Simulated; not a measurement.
Results of r²SCAN (plane waves, PAW) for rutile IrO2.

Settings: plane-wave cutoff 500 eV, 10×8×1 k mesh (along the axes of the cell as run), Fermi–Dirac smearing 0.05 eV, scalar-relativistic PAW data made under PBE.

Task: What does this level give for the surface energy of the (101) face and work function of the (101) face?

Result: 
- surface energy of the (101) face: 2.00 J/m²
- work function of the (101) face: 5.33 eV

The slab of 36 atoms is relaxed and unreconstructed.

Spin–orbit coupling is not included.
